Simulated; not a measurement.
The starting structures come from a database of crystals and need not be the phases stable at ambient conditions.

 Where the default PAW files enter, the runs use the earlier of the program's two default sets.

# Evanescent states of Ca(MgBi)2 (P-3m1, not sure to be the ambient phase, 5 atoms a cell, 30.3 Å³ an atom) along the normal of (001)

Calculation: PBEsol (plane waves, PAW).

The gap is the functional's own, uncorrected, and κ follows it; spin-orbit coupling is left out.

Energies count from the valence-band top; κ is the least over a 12×12 mesh across the current.

```json
[
 {"E (eV)": "0.03", "κ (1/Å)": "0.013", "where": "Γ"},
 {"E (eV)": "0.07", "κ (1/Å)": "0.021", "where": "Γ"},
 {"E (eV)": "0.12", "κ (1/Å)": "___", "where": "Γ"},
 {"E (eV)": "0.17", "κ (1/Å)": "___", "where": "Γ"},
 {"E (eV)": "0.23", "κ (1/Å)": "___", "where": "Γ"},
 {"E (eV)": "0.28", "κ (1/Å)": "___", "where": "Γ"},
 {"E (eV)": "0.33", "κ (1/Å)": "___", "where": "Γ"},
 {"E (eV)": "0.38", "κ (1/Å)": "0.021", "where": "Γ"},
 {"E (eV)": "0.42", "κ (1/Å)": "0.012", "where": "Γ"}
]
```

Problem. Complete the blanks.

Solution. 
- 0.12, κ (1/Å): 0.026
- 0.17, κ (1/Å): 0.028
- 0.23, κ (1/Å): 0.029
- 0.28, κ (1/Å): 0.028
- 0.33, κ (1/Å): 0.026
